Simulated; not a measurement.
Starting geometry of a relaxation of a model of amorphous In₉Ga₉Zn₉O₃₇Cu₂, as a machine-learned potential (CHGNet) left it. It is a model cell: composition and starting density were chosen by hand, and all elements were melted together.

```xyz
66
Lattice="9.3992 0.0000 0.0000 0.0000 9.3992 0.0000 0.0000 0.0000 9.3992" Properties=species:S:1:pos:R:3 pbc="T T T"
In     4.0545     0.6893     5.4476
In     5.9939     5.5056     7.5438
In     2.5197     5.5846     2.7673
In     8.5596     0.1847     0.4092
In     8.7594     3.3864     2.3606
In     5.4241     6.4913     4.5102
In     7.1386     6.7049     1.3574
In     8.6321     7.5696     6.8729
In     5.2397     0.7696     1.7889
Ga     1.7001     2.3203     7.1778
Ga     5.7696     8.6169     7.8974
Ga     3.5892     4.2404     5.8465
Ga     7.6808     1.3212     6.5486
Ga     9.2071     6.6298     3.7429
Ga     7.9988     3.4857     8.6692
Ga     2.7190     2.6616     3.0780
Ga     4.8967     2.3801     8.1445
Ga     5.4111     4.1134     1.4740
Zn     2.9183     0.1193     8.8835
Zn     9.1398     4.2661     6.0158
Zn     1.0886     7.2359     9.3886
Zn     7.3386     9.0776     3.9537
Zn     4.1672     7.0101     0.8234
Zn     6.3752     2.8964     4.4094
Zn     0.4320     1.2569     4.5299
Zn     2.0185     9.2612     2.3274
Zn     2.7769     4.2184     9.0858
O      7.0883     9.1328     1.9651
O      1.9698     1.1809     5.7457
O      8.5699     7.4015     0.0467
O      5.2453     5.8976     2.1603
O      6.0436     2.6358     2.4257
O      7.5756     9.3338     7.8713
O      7.3546     4.5371     0.9640
O      3.4151     3.7763     1.7501
O      6.4863     7.3507     6.3844
O      7.3712     7.0190     3.5474
O      2.8049     2.1010     8.6869
O      3.6879     8.8120     1.2806
O      0.8769     8.1426     3.4678
O      3.4766     7.0982     3.9337
O      5.4728     4.4783     5.0050
O      9.2035     2.4779     7.1546
O      1.0510     1.8867     2.7758
O      1.2437     7.9169     7.4704
O      4.0209     8.8408     7.1953
O      6.2186     1.0002     5.1147
O      8.6118     0.0222     5.4177
O      5.7336     7.1067     9.0504
O      8.0752     5.0644     7.6338
O      0.3818     5.2941     2.5801
O      2.0359     4.1821     7.1351
O      8.4205     3.0591     4.4501
O      8.6340     2.2904     0.5527
O      6.7104     2.6505     7.5454
O      5.3293     0.8222     9.0630
O      2.4756     6.0299     0.5806
O      9.3941     6.1111     5.4814
O      1.2050     9.2024     0.5288
O      2.5365     4.0497     4.3084
O      4.8969     4.1304     8.9647
O      3.6997     1.1029     3.3676
O      4.1460     5.8993     6.5643
O      4.2272     2.5581     6.4160
Cu     2.7625     6.9941     7.0532
Cu     2.0321     7.9380     5.0144
```

All values below come from PBE, scalar-relativistic without spin-orbit coupling (plane waves to 420 eV, PAW). Sampling: the zone centre alone; Fermi-Dirac width 0.02 eV; no spin polarisation. One k-point is coarse where levels lie close to the Fermi energy, as here: forces can move by some tenths of an eV/Å on a denser mesh. The cell may change its shape at fixed volume.

Cut-offs for bonds: In-In 3.12 Å, In-Ga 2.90 Å, In-Zn 2.90 Å, In-O 2.68 Å, In-Cu 3.01 Å, Ga-Ga 2.68 Å, Ga-Zn 2.68 Å, Ga-O 2.28 Å, Ga-Cu 2.79 Å, Zn-Zn 2.68 Å, Zn-O 2.54 Å, Zn-Cu 2.79 Å, O-O 1.58 Å, O-Cu 2.38 Å, Cu-Cu 2.90 Å. Two cations that share two anions don't count as bonded, nor two that share one unless they lie closer than In-In 3.04 Å, In-Ga 2.82 Å, In-Zn 2.82 Å, In-Cu 2.93 Å, Ga-Ga 2.61 Å, Ga-Zn 2.61 Å, Ga-Cu 2.72 Å, Zn-Zn 2.61 Å, Zn-Cu 2.72 Å, Cu-Cu 2.82 Å.

### Question
What does the relaxation do?

### Answer
The energy falls by 32 meV/atom in 34 steps, and the largest force component goes from 0.36 to 0.016 eV/Å. The run converged. Stress components of up to 1.4 GPa stay. Mean coordination at one set of cut-offs (metal atoms count anions alone where O, N, F or Cl are present): In 5.44 to 5.78, Ga 4.67 to 4.56, Zn 4.33 to 4.11, O 3.65 to 3.73, Cu 2.50 to 4.00.

### Question
How do the atoms move (Å, apart from the cell's own change and a common shift)?

### Answer

| atom | dx | dy | dz |
|---|---|---|---|
| Zn21 | -0.34 | -0.46 | 0.97 |
| O41 | 0.88 | 0.63 | 0.27 |
| Cu66 | -0.87 | 0.39 | 0.58 |
| In3 | 0.66 | 0.78 | 0.18 |
| O52 | -0.35 | -0.28 | -0.86 |
| Zn19 | -0.78 | 0.04 | 0.26 |
| O35 | 0.41 | -0.69 | -0.13 |
| Zn23 | -0.34 | 0.06 | -0.70 |
| O60 | 0.47 | 0.54 | -0.27 |
| O40 | 0.61 | -0.32 | 0.15 |
| O59 | -0.37 | -0.26 | 0.54 |
| O63 | -0.31 | -0.20 | 0.57 |
| In8 | -0.02 | -0.39 | 0.50 |
| Zn27 | 0.08 | -0.32 | 0.47 |
| O48 | 0.11 | 0.17 | -0.44 |
| In6 | 0.47 | -0.08 | 0.05 |
| O58 | 0.24 | 0.37 | 0.04 |
| Zn25 | -0.06 | 0.42 | -0.09 |
| O29 | -0.06 | -0.38 | -0.18 |
| O45 | -0.02 | 0.41 | 0.04 |
| O38 | -0.39 | -0.02 | -0.04 |
| O32 | 0.34 | 0.03 | 0.01 |
| O57 | 0.05 | -0.17 | 0.29 |
| Cu65 | 0.02 | 0.27 | 0.18 |
| In1 | 0.06 | -0.27 | -0.18 |
| O42 | 0.03 | -0.01 | 0.32 |
| O53 | -0.02 | 0.29 | -0.11 |
| O51 | -0.08 | 0.11 | -0.28 |
| O36 | 0.08 | -0.26 | 0.13 |
| In2 | -0.07 | -0.28 | -0.09 |
| O44 | 0.10 | 0.27 | 0.04 |
| O39 | -0.21 | 0.06 | -0.19 |
| In9 | -0.23 | 0.13 | -0.11 |
| O64 | -0.26 | -0.10 | 0.04 |
| O28 | -0.25 | -0.05 | -0.11 |
| Zn26 | 0.02 | 0.17 | 0.21 |
| Ga16 | 0.10 | 0.24 | -0.01 |
| In7 | -0.24 | 0.05 | -0.04 |
| Zn22 | -0.06 | 0.10 | -0.22 |
| Ga10 | -0.01 | -0.16 | -0.18 |
| In4 | -0.22 | 0.00 | 0.03 |
| Ga15 | 0.13 | -0.09 | -0.15 |
| O34 | -0.07 | 0.02 | -0.21 |
| O54 | 0.17 | 0.01 | -0.13 |
| O43 | -0.02 | -0.21 | -0.04 |
| O37 | 0.18 | 0.02 | -0.10 |
| Ga13 | 0.04 | -0.17 | -0.11 |
| Zn20 | 0.14 | 0.08 | -0.13 |
| In5 | -0.12 | 0.11 | -0.12 |
| O31 | -0.03 | -0.11 | 0.15 |
| Ga17 | 0.04 | -0.10 | -0.15 |
| Ga18 | 0.13 | -0.11 | -0.07 |
| O50 | 0.10 | -0.07 | -0.14 |
| O46 | 0.12 | 0.04 | -0.12 |
| O30 | -0.08 | -0.15 | 0.02 |
| O56 | 0.14 | 0.06 | -0.02 |
| Ga14 | 0.15 | 0.01 | 0.00 |
| O33 | 0.05 | -0.09 | -0.10 |
| O55 | -0.02 | 0.03 | -0.13 |
| Ga12 | -0.12 | 0.03 | -0.01 |
| O61 | -0.05 | -0.09 | 0.01 |
| O49 | -0.08 | -0.04 | -0.05 |
| O62 | -0.03 | 0.09 | 0.04 |
| Ga11 | 0.00 | -0.06 | -0.05 |
| Zn24 | 0.06 | -0.01 | 0.01 |
| O47 | 0.02 | -0.02 | -0.03 |
